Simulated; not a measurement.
Take BN in the zinc blende structure (space group F-43m, No. 216) as the base.

```cif
data_B4N4
_chemical_formula_sum 'B4 N4'
_space_group_name_H-M_alt 'F-43m'
_space_group_IT_number 216
_space_group_name_Hall 'F -4 2 3'
_cell_length_a 3.62468
_cell_length_b 3.62468
_cell_length_c 3.62468
_cell_angle_alpha 90.000
_cell_angle_beta 90.000
_cell_angle_gamma 90.000
loop_
_atom_site_label
_atom_site_type_symbol
_atom_site_symmetry_multiplicity
_atom_site_Wyckoff_symbol
_atom_site_fract_x
_atom_site_fract_y
_atom_site_fract_z
_atom_site_occupancy
B1 B 4 a 0.00000 0.00000 0.00000 1
N1 N 4 d 0.75000 0.75000 0.75000 1
```
(The calculation used a cell of 2 atoms; values per cell refer to that cell.)

The values are results of PBE/PAW, no SOC, not measurements.

Strains are applied to the cell and any free atomic positions relax.

One change was made to it. Results:

| quantity | base | after |
|---|---|---|
| energy relative to the base (free energy F) | 0 meV/atom | +6.3 meV/atom |
| mean gap deformation potential ΔEg/Δln V | – | -1.0 eV |
| pressure | 0.00 GPa | 11.84 GPa |
| electron mass | 0.91 mₑ along k, 0.30 mₑ across (at X) | 0.90 mₑ along k, 0.30 mₑ across (at X) |

Task: Name the change that was made.
(A) isotropic strain −2.50 %
(B) isotropic strain +1.00 %
(C) isotropic strain −1.00 %
(D) isotropic strain +3.00 %

Result: C, isotropic strain −1.00 %. For comparison, the electron mass in the other runs: isotropic strain +3.00 % gives 0.96 mₑ along k, 0.31 mₑ across (at X); isotropic strain +1.00 % gives 0.93 mₑ along k, 0.30 mₑ across (at X); isotropic strain −2.50 % gives 0.88 mₑ along k, 0.30 mₑ across (at X).

Masses are band curvatures over ±0.01 Å⁻¹ around the edge. Along k means along the line from Γ to the band edge. Whether these cells are dynamically stable was not tested.
